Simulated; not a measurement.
Run on Zr₃Cd₂ (Pmmm, 5 atoms in the cell, an unrealistically open arrangement): relaxation of cell and atoms.

Computed with revPBE, default PAW files made with PBE (plane waves).

```yaml
crystal:
  lattice:
    - [5.30000, 0.00000, 0.00000]
    - [0.00000, 6.52000, 0.00000]
    - [0.00000, 0.00000, 7.86000]
  atoms:
    - { symbol: Zr, position: [0.00000, 0.00000, 0.50000] }
    - { symbol: Cd, position: [0.50000, 0.50000, 0.50000] }
    - { symbol: Zr, position: [0.50000, 0.00000, 0.00000] }
    - { symbol: Cd, position: [0.50000, 0.00000, 0.50000] }
    - { symbol: Zr, position: [0.00000, 0.00000, 0.00000] }
```

Reference input (self-consistent single point, DFT, RPBE, plane waves, default PAW files made with PBE): basis.ecutwfc = 420 eV; kpoints.mp_grid.grid = 4 4 3; hamiltonian.xc = rpbe; hamiltonian.pseudopotentials = {kind: paw} (the program's default PAW files); scf.occupations.method = cold; scf.occupations.width = 0.1 eV. This run's input differs from it in these lines:

Input:
```diff
@@ -17,3 +17,3 @@
 hamiltonian:
-  xc: rpbe
+  xc: revpbe
   pseudopotentials: { kind: paw }
@@ -21,2 +21,4 @@
   occupations: { method: cold, width: 0.1 }
+relax:
+  cell: {}
 output:
```

Output (repeated stretches shortened):

```
   [... SCF lines of the steps left out ...]
relax step   1: F+E_penalty+E_count = -29076.77468867 eV  Δ(F+E_penalty+E_count) = +0.000e0 eV  max|allowed force component| = 1.552e-28 eV/Å  Δτ_max = 0.0000 Å  P = -2.601 GPa  Ω = 271.610 Å³  (12 SCF iters, dr2 threshold 1.00e-7 eV, accepted)
relax step   2: F+E_penalty+E_count = -29077.53306735 eV  Δ(F+E_penalty+E_count) = -7.584e-1 eV  max|allowed force component| = 1.540e-28 eV/Å  Δτ_max = 0.0000 Å  P = -3.167 GPa  Ω = 257.738 Å³  energy of the carried Pulay correction = +1.306e-3 eV  [...]
   [... lines left out ...]
relax step  10: F+E_penalty+E_count = -29081.08546685 eV  Δ(F+E_penalty+E_count) = -1.124e-4 eV  max|allowed force component| = 4.165e-29 eV/Å  Δτ_max = 0.0000 Å  P = +0.003 GPa  Ω = 169.024 Å³  energy of the carried Pulay correction = +1.178e-2 eV  [...]
relax step  11: F+E_penalty+E_count = -29081.08128875 eV  Δ(F+E_penalty+E_count) = +4.178e-3 eV  max|allowed force component| = 4.165e-29 eV/Å  Δτ_max = 0.0000 Å  P = -0.011 GPa  Ω = 169.024 Å³  stress off target by 2.04e-2 GPa  SCF on the basis [...]
basis re-selected at this cell: Δ(F+E_penalty+E_count) = +4.178e-3 eV, ΔP = -0.015 GPa vs the last step
the relaxation is at rest under the 8 symmetry operations that the run kept from its start: a minimum is not shown …
Stability not checked (fill_not_monotonic)
Free energy (F): -29081.081289 eV
Internal energy: -29081.076946 eV  (E = F + TS)
   [... lines left out ...]
Fermi energy:    8.435780 eV
  cell:  # Å, volume = 169.0237 Å³
   [... lines left out ...]
    - { symbol: Cd, position: [0.49999999999999994, 0.5, 0.49999999999999994] }
    - { symbol: Zr, position: [0.49999999999999994, -3.5039467343926954e-37, -1.5407439555097887e-33] }
    - { symbol: Cd, position: [0.49999999999999994, 6.140272266454407e-35, 0.49999999999999994] }
    - { symbol: Zr, position: [1.064030871397901e-34, -3.508453998006398e-37, 2.7203712062007074e-51] }
```

The run converged. 

Summary of the result:
| Quantity | Value |
|---|---|
| Free energy E − TS (on the zero of these files) | -29081.0813 eV |
| Fermi level (on the code's own zero) | 8.44 eV |
| Pressure | -0.01 GPa |
| Final cell | a = 5.6022 Å, b = 5.2996 Å, c = 5.6931 Å, α = β = γ = 90.00° |
| Final volume per atom | 33.80 Å³ |
| Relaxation steps | 11 |

The starting cell comes from a database of published, mostly measured structures (it also holds non-ambient and calculated ones), without a prior relaxation at this level. At 54.3 Å³ per atom it is far too sparse for an alloy of these two metals, so the entry is probably incomplete or wrong, and the cell collapses from 271.6 to 169.0 Å³. The relaxation keeps the symmetry of its start, which holds every atom in place within the cell, so its end need not be a minimum. It is still much more open than either metal and should not be read as the structure or equilibrium volume of a real Zr–Cd compound. The program's pressure includes its estimate of the finite-basis (Pulay) stress.

Cost on one core of a shared machine: roughly 2 min.
